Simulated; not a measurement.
By hand: energy of one form of BN over another

We look at the energy of one form of BN over another. The value is E(A) − E(B), in meV per atom.

A: BN (P6₃mc), 12 atoms in the cell; this is a structure built by hand that this text hasn't matched to a measured one.
```yaml
crystal:
  lattice:
    - [2.50566, 0.00000, 0.00000]
    - [-1.25283, 2.16996, 0.00000]
    - [0.00000, 0.00000, 19.81528]
  atoms:
    - { symbol: B, position: [0.00000, 0.00000, 0.08352] }
    - { symbol: N, position: [0.33333, 0.66667, 0.08363] }
    - { symbol: B, position: [0.33333, 0.66667, 0.25000] }
    - { symbol: N, position: [0.66667, 0.33333, 0.25011] }
    - { symbol: B, position: [0.66667, 0.33333, 0.41633] }
    - { symbol: N, position: [0.00000, 0.00000, 0.41641] }
    - { symbol: B, position: [0.00000, 0.00000, 0.58352] }
    - { symbol: N, position: [0.66667, 0.33333, 0.58363] }
    - { symbol: B, position: [0.66667, 0.33333, 0.75000] }
    - { symbol: N, position: [0.33333, 0.66667, 0.75011] }
    - { symbol: B, position: [0.33333, 0.66667, 0.91633] }
    - { symbol: N, position: [0.00000, 0.00000, 0.91641] }
```

B: BN (R3m), 2 atoms in the cell; this is a structure built by hand that this text hasn't matched to a measured one.
```xyz
2
Lattice="-1.2528 2.1699 0.0000 -2.5055 0.0000 0.0000 -1.2528 0.7233 3.2943" Properties=species:S:1:pos:R:3 pbc="T T T"
B     -3.7583     2.1699     1.6457
N     -1.2528     0.7233     1.6486
```

Setting: static, neutral cells (PAW) whose structures rest at the PBE+D3(BJ) level. The program runs with its PAW set soft_1. Other levels take these structures, unless marked own geometry. The lattices are those relaxed with PBE+D3(BJ), so at other levels the solids can be strained, which adds to the spread. A dispersion term (D3(BJ), or D4 for r2SCAN) was computed beside these levels and is taken off wherever the name lacks it. Space groups of crystals are read within 0.01 Å.

Total energies of the cells in eV, at zero smearing width. They compare only within one column; the weights balance every element.

```tsv
cell	atoms	weight	r2SCAN	r2SCAN+D4 (own geometry)
A: BN (P6₃mc)	12	+1	-3264.76644	-3265.60369
B: BN (R3m)	2	−6	-544.12777	-544.26762
```

r2SCAN: (-3264.76644) − 6 × (-544.12777) = 0.000 eV; dividing by 12 atoms gives 0 meV/atom.

r2SCAN+D4 (own geometry): (-3265.60369) − 6 × (-544.26762) = 0.002 eV; dividing by 12 atoms gives 0 meV/atom.
